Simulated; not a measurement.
**fluorite (0 0 1) on zinc-blende GaAs (0 0 1) (film strained to the substrate, faces as cut)**

A periodic stack without vacuum, fluorite (0 0 1) on zinc-blende GaAs (0 0 1) (film strained to the substrate, faces as cut): substrate slab As6Ga5, film Ca4F8, surface cells [[1, 0], [1, 1]] and [[1, 0], [1, 1]], film strained by +4.3 and +4.3 %, faces As/As and F/Ca as cut (like faces can put a slab off its formula).

The start was prepared with a machine-learned potential, and the result is one local minimum, with the in-plane cell held and forces under 0.04 eV/Å; the film can end far from its bulk form. The stack as a whole is metallic in PBE: its bands overlap at the Fermi level, though both bulk materials have gaps.

Values marked by level come from PBE (plane waves to 420 eV, PAW); HSE06 (plane waves to 420 eV, PAW). Geometries and values that name no level are of the first. Scalar-relativistic, without spin–orbit coupling; PBE gaps are too small against experiment. Its k-point mesh 6×6×1, Fermi–Dirac width 0.05 eV. HSE06 ran on meshes of its own (6×6×6, 3×3×3); its edges and gaps are taken over the mesh and over extra points off it, mostly where PBE has its edges.

* **interface area**: 16.5 Å²
* **period**: 26.70 Å
* **gaps between the outermost planes at the two interfaces**: 1.72 and 1.78 Å
* **As–Ca contacts across the interfaces within 1.22 times the sum of covalent radii**: 4, mean 3.38 Å
* **F–Ga contacts across the interfaces within 1.22 times the sum of covalent radii**: 1, mean 1.96 Å
* **two interfaces**: unlike, so that offsets are their mean; the film is polar (F on one face, Ca on the other) and carries a stronger field than the substrate, so that the line-up at either interface alone can be far from this mean
* **valence offset, film less substrate (PBE, at the middle of a substrate layer that carries a field)**: -3.54 eV
* **valence offset, film less substrate (HSE06 edges on the PBE line-up, at the middle of a substrate layer that carries a field)**: -4.74 eV
* **conduction offset (HSE06 edges on the PBE line-up, at the middle of a substrate layer that carries a field)**: +2.78 eV
* **spin-polarised check at this geometry**: falls back to no moment
* **slope of the mean potential energy in the substrate**: -1.9 MV/cm × e

```
CELL_PARAMETERS angstrom
      4.06399    -0.00028    -0.11479
     -0.00074     4.06297     0.02022
     -0.49430     0.48701    26.73055
ATOMIC_POSITIONS crystal
  As 0.92958 0.60768 0.13879
  As 0.39642 0.12481 0.02885
  As 0.99610 0.57664 0.35341
  As 0.46254 0.09127 0.24601
  As 0.26656 0.75387 0.53811
  As 0.52711 0.04609 0.46246
  Ga 0.94642 0.09954 0.19183
  Ga 0.41269 0.61630 0.08377
  Ga 0.01311 0.06820 0.40731
  Ga 0.48067 0.58301 0.29940
  Ga 0.75654 0.39537 0.53496
  Ca 0.80783 0.66965 0.76179
  Ca 0.27164 0.17818 0.66034
  Ca 0.87616 0.63720 0.96225
  Ca 0.34628 0.15347 0.86366
  F  0.29593 0.67938 0.72111
  F  0.78937 0.17724 0.70924
  F  0.74852 0.19839 0.60250
  F  0.22911 0.68194 0.62389
  F  0.36338 0.64193 0.92092
  F  0.86187 0.14356 0.91527
  F  0.83135 0.16130 0.81323
  F  0.33582 0.65998 0.82084
```
